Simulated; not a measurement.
Seebeck coefficient (μV/K, mean over directions) of n-type NaNbO3 (P4/mbm) against carrier density, PBEsol, rigid bands. Computed gap 1.67 eV; densities at which minority carriers matter at this gap, or further valleys turn the trend, are left out. Conductivity mass 0.43 mₑ (harmonic mean over directions), N_c = 4.8e19 cm⁻³ at 300 K.

| electron density | 300 K | 500 K |
|---|---|---|
| 1e16 cm⁻³ | -950 | -1021 |
| 1e17 cm⁻³ | … | -823 |
| 1e18 cm⁻³ | … | -624 |
| 3e18 cm⁻³ | -459 | -530 |
| 1e19 cm⁻³ | -356 | -427 |
| 3e19 cm⁻³ | -266 | -334 |
| 1e20 cm⁻³ | -175 | … |
| 3e20 cm⁻³ | -106 | -153 |
| 1e21 cm⁻³ | -47 | -79 |

Question: What belongs in the gaps?

Answer: 
- 1e17 cm⁻³, 300 K: -751
- 1e18 cm⁻³, 300 K: -553
- 1e20 cm⁻³, 500 K: -235

Rigid bands with a gap fixed in temperature, one relaxation time for all states, no polarons or phonon drag, and whether or not such doping can be reached. Spin-orbit coupling is left out.

Formula and space group known from diffraction (Crystallography Open Database), not checked to be the room-temperature form: NaNbO3 (P4/mbm).
